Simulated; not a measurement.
# How far PBE and r2SCAN part for Ca, K on a Ca site

The reference is a 12-atom supercell of Ca in the fcc (Cu type) structure (space group Fm-3m, No. 225; a = 5.527 Å) at its relaxed geometry.

(Cell as relaxed with PBE.)

Levels (PAW): PBE (420 eV, no spin-orbit coupling); r2SCAN (500 eV, no SOC).

Each level relaxes its own structure.

The change: one Ca atom is replaced by K, atoms relaxed at fixed cell, starting from a slightly rattled geometry.

| quantity | PBE | r2SCAN |
|---|---|---|
| pressure | 0.6 GPa | 0.6 GPa |
| largest displacement of a host atom from its site in the perfect cell | 0.06 Å | 0.06 Å |

The two agree on the pressure and largest displacement of a host atom from its site in the perfect cell. Neither level is exact; r2SCAN is the comparison here, not a measurement.

In so small a cell the defect repeats every few ångströms: this is an ordered compound, not a dilute defect.
